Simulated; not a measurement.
**How far a parabola holds: energy against volume of cubic perovskite RbCaF3 (cubic form, which distorts at low temperature)**

System: cubic perovskite RbCaF3 (cubic form, which distorts at low temperature). Method: r²SCAN (plane waves, PAW). Numerical settings: plane-wave cutoff 560 eV, 8×8×8 k mesh, Fermi–Dirac smearing 0.01 eV, scalar-relativistic PAW data made under PBE. The cell has no free parameter but its volume, all volumes share cutoff and mesh, and the runs aren't spin-polarised. Energies are free energies at the run's smearing, counted from the lowest row; static lattice.

| V (Å³/atom) | E (meV/atom) |
|---|---|
| 16.557 | ? |
| 16.909 | 5.23 |
| 17.261 | 1.25 |
| 17.613 | 0.00 |
| 17.966 | 1.16 |
| 18.318 | 4.50 |

Fit E against V with a parabola, and predict the withheld value at V = 16.557.

With u = V - 17.6, the rows have u = -0.6910, -0.3390, 0.0130, 0.3660, 0.7180. Least squares gives E = -0.001 - 0.7050·u + 9.8173·u². Residuals (row less fit): 0.056, -0.116, 0.009, 0.104, -0.054; standard error 0.123 (degrees of freedom: 2). The fitted curve has its minimum at V = 17.6, where E = -0.01. Its curvature is d²E/dV² = 2 × 9.8173 meV/Å⁶, so B = V0·d²E/dV² × 0.1602 = 55.5 GPa. At the withheld row, u = -1.0430, so E = -0.001 - 0.7050 × (-1.0430) + 9.8173 × (-1.0430)² = 11.414 meV/atom. The calculation gives 12.26 meV/atom, 0.846 meV/atom above the prediction (6.9 % of the range of E in the table, withheld row included). The row lies outside the fitted rows, so this is an extrapolation. From the scatter of the fitted rows alone, a prediction at this place has a standard error of 0.292 meV/atom, so the miss is 2.9 times that.

The residuals are curvature that a parabola lacks, not noise. A solid that stiffens under compression and softens on expansion lies above the parabola at the compressed end and under it at the expanded end, as this row does. A third-order Birch-Murnaghan fit to the whole scan has B0 = 55.1 GPa. Only scans are tabulated whose curvature falls smoothly with volume, and where the parabola meets the shown rows within 5 % of their range and misses the end by 0.1 meV or more.

Note: all rows are single points with the cell held cubic, so it can be a saddle point above a distorted one.
